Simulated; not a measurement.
CsCl (Pm-3m), PBEsol, rigid bands: band gap 5.23 eV, N_c = 3.21e19 cm⁻³ and N_v = 3.74e20 cm⁻³ at 300 K, conductivity masses of 0.573 mₑ (electrons) and 3.14 mₑ (holes). Take k_BT = 0.02585 eV.

Problem. Find the intrinsic carrier density and the intrinsic Fermi level.

Solution. n_i = √(N_c N_v) exp(−E_g/2k_BT) = 1.10e20 × exp(−101.15) = 1.3e-24 cm⁻³. The level lies (k_BT/2) ln(N_v/N_c) = 32 meV from mid-gap (positive towards the conduction band). Each 0.1 eV added to the gap lowers n_i by a factor of 6.9.

Problem. A film of it is 5 nm thick. Estimate the confinement energies in an infinite well.

Solution. ħ²π²/(2m t²) = 0.376 eV·nm²/(m/mₑ × t²) gives 26.2 meV for electrons and 4.79 meV for holes, so the gap would widen to about 5.26 eV. Finite barriers and nonparabolic bands lower this, and with several valleys or bands the heaviest mass along the normal sets the lowest level, not this average.

Problem. What thermal injection velocity √(2k_BT/πm) limits a ballistic channel?

Solution. 7.11e6 cm/s for electrons and 3.04e6 cm/s for holes, a ratio of √(m_h/m_e) = 2.34, for dilute carriers.

Rigid, parabolic bands with the computed gap; masses take one relaxation time for all states. PBEsol strongly underestimates the gaps of alkali halides, so the true n_i is lower by many orders of magnitude. Holes in these crystals also self-trap as small polarons, so the hole values describe only an idealized rigid lattice. Spin-orbit coupling is left out; where it splits the top of the valence band, N_v and the p-type Seebeck coefficient come out somewhat high without it.
